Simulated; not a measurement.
Abridged output:

```
Pseudopotential: Cs, paw, valence charge 9
Pseudopotential: Sn, paw, valence charge 14
Pseudopotential: Br, paw, valence charge 7
Crystal: 5 atoms, lattice volume = 157.036 Å³
Basis set: ecut = 500 eV, 3911 PW (Γ), exchange–correlation on 160×160×160 points (64 copies of the dense FFT grid, shifted against one another)
Bands: 27, of which v1, the nominal top of the filled ones, is band 22 counted from 1 (21 counted from 0)
Symmetry: 48 space group operations
k-points: 20 of 216
Functional: x = r2scan, c = r2scan; τ floored in thin density (d = 2e-4 eV/Å³)
SCF iter   1: F=—  HF=-20108.977693 eV  |F-HF|=—  |Δ(HF+E_count)|=         —  Δρ=3.04e-3  dr2=1.60e-2  dr2_τ=1.08e-2  ethr=1.77e-3  ⟨swp⟩=7.5  Hψ=2890  notcnv=0
SCF iter   2: F=—  HF=-20109.034116 eV  |F-HF|=—  |Δ(HF+E_count)|=   5.64e-2  Δρ=1.85e-3  dr2=7.18e-3  dr2_τ=1.22e-4  ethr=3.64e-5  ⟨swp⟩=2.0  Hψ=1229  notcnv=0  defer=11
SCF 1 converged in 9 iterations: F = -20109.034113 eV  dr2 = 3.61e-11
SCF converged after 9 iterations
Free energy (F): -20109.034113 eV
Internal energy: -20109.032975 eV  (E = F + TS)
E sigma→0 (E₀):  -20109.033544 eV
Entropy (-TS):   -0.001138 eV (-0.228 meV/atom)
Fermi energy:    7.842005 eV
--- Forces (eV/Å), atoms counted from 1 ---
  atom   1  Cs    -0.00000000     0.00000000     0.00000000
  atom   2  Sn     0.00000000     0.00000000    -0.00000000
  atom   3  Br     0.00000000     0.00000000    -0.00000000
  atom   4  Br    -0.00000000     0.00000000    -0.00000000
  atom   5  Br    -0.00000000    -0.00000000     0.00000000
--- Stress (GPa, compression-positive) ---
        8.609915       0.000000       0.000000
        0.000000       8.609915      -0.000000
        0.000000      -0.000000       8.609915
  P = ⅓ Tr σ = 8.6099 GPa (86.099 kbar)
```

What was computed, and what are the main results?

CsSnBr3, 5 atoms in the cell, with r2SCAN (PAW, without spin-orbit coupling). The last SCF converged to F = -20109.034113 eV, or -4021.8068 eV per atom, at a pressure of 8.61 GPa. The total energy compares only with runs of the same code, potentials and settings.

Single points use the geometry relaxed with PBEsol. Load acts through the strain it causes; cell and atoms are relaxed under it. No phonon test of stability was made. No other phases were tried under pressure. All final runs are without spin polarisation. The cell was made from CsSnBr3 in the cubic perovskite structure (space group Pm-3m, No. 221) by this change: pressure 7 GPa. Many cubic perovskites are stable only at high temperature; tilts and polar distortions were not tested.
